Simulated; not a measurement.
Consider InSe in the beta-GaS type structure (space group P6_3/mmc, No. 194; a = 3.9529 Å, c = 16.3090 Å; layered, stacked along the Cartesian z axis).

Computed with PBEsol-D3(BJ) (plane waves to 420 eV, PAW, scalar-relativistic without spin-orbit coupling), earlier PAW set.

Base values:

The volume per atom comes out as 27.59 Å³.

One thing is altered: each Se–In–In–Se layer is cut in half through its In–In bonds, and the In–Se half-layers are stacked anew as a hypothetical crystal (two half-layers a cell, second turned by 180° and not shifted, start P6_3mc; a/√3 is a third of the long diagonal of a hexagonal layer's cell, and shifts in brackets are in units of the in-plane vectors) and relaxed.

Starting cell:

```yaml
crystal:
  lattice:
    - [-1.97647, -3.42335, 0.00000]
    - [-1.97647, 3.42335, 0.00000]
    - [0.00000, 0.00000, -8.22141]
  atoms:
    - { symbol: Se, position: [0.33333, 0.66667, 0.00000] }
    - { symbol: In, position: [0.66667, 0.33333, 0.84262] }
    - { symbol: Se, position: [0.66667, 0.33333, 0.50000] }
    - { symbol: In, position: [0.33333, 0.66667, 0.34262] }
```

Question: Estimate the effect on the volume per atom and energy relative to the base.

Answer: The volume per atom rises by 1.57 Å³ to 29.16 Å³; the energy goes up by 0.22 eV/atom (to 0.01 eV only: unlike meshes or grids). This is not the cost of sliding or turning whole layers: the In–In bonds are lost, and each In ends with four Se neighbours, as in wurtzite.

Whether these cells are dynamically stable was not tested. All final runs are without spin polarisation.

The program is an electronic-structure code.
